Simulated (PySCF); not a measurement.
PySCF 2.14.0, BP86/def2-svp, df: Mo(NMe)(S)(F)(OH) (C[N]=[Mo]([OH])([F])=[S]), 10 atoms. The geometry is a generated start, not checked to be a minimum at this level.

- task: energy
- method: bp86
- basis: def2-svp
- two-electron scheme: density fitting
- mol.max_memory: 3000 MB
- mf.max_cycle: 100
- mf.init_guess: minao (default)
- mf.DIIS: CDIIS (default)
- mf.conv_tol: 1e-09 (default)
- mf.grids.level: 3 (default)
- effective core potentials: those of the basis set, past Kr
- basis functions: 125
- grid points: 136920

```xyz
10

Mo     0.0939     0.8436     0.9563
N     -0.1118    -0.0061    -0.5380
C     -0.0821    -0.8085    -1.6927
H      0.9488    -1.1302    -1.8908
H     -0.7132    -1.6957    -1.5743
H     -0.4381    -0.2412    -2.5575
S      2.2163     0.9411     1.3215
F     -0.3510     2.5693     0.5395
O     -0.6081     0.0340     2.3600
H     -0.9545    -0.5062     3.0760
```

Charge 0 and multiplicity 1 are set for this test and not shown to be the ground state.

One run each on 2 threads, 1 BLAS thread. Values of diis_space tried: 3, 5, 8 (default), 12, 20.

Which value of diis_space needs the fewest Fock builds, and what happens away from it?

Fewest Fock builds, within one of each other: 8 (default) with 16, 12 with 16, 20 with 16. The count rises to 24 at 5. The run ends without SCF convergence in 100 cycles at 3.

| diis_space | Fock builds | end |
|---|---|---|
| 3 | 101 | no convergence |
| 5 | 24 | same solution |
| 8 (default) | 16 | same solution |
| 12 | 16 | same solution |
| 20 | 16 | same solution |
